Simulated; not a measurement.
Surface energy of the (21-30) surface of hcp Tl in its 1x1 cell, outermost plane spacing 0.39 Å in the ideal cut, worked from total energies, which count from the potentials' own zero.

The numbers are results of r2SCAN, at the PBE geometry (plane waves to 500 eV, PAW), not measurements.

Model: 18-atom slab, 9.8 Å thick at the start (thin: gaps and levels are the slab's own), 7x4x1 mesh, Fermi-Dirac 0.1 eV, dipole correction, single point; on the structure that PBE left under its start's symmetry; no spin, no spin-orbit, no U.

```csv
quantity,value
"slab, Tl18",-206252.0574 eV
"bulk cell, Tl2, on the slab's in-plane mesh",-22917.1589 eV
area of one face,53.665 Å²
```

Task: What surface energy follows, as the mean over the slab's two faces?

Result: the slab holds N = 9 bulk cells, so E(slab) − N·E(bulk) = 2.373 eV. Divided by 2A = 107.33 Å² this is 22.1 meV/Å², and with 1 eV/Å² = 16.02 J/m², γ = 0.35 J/m².
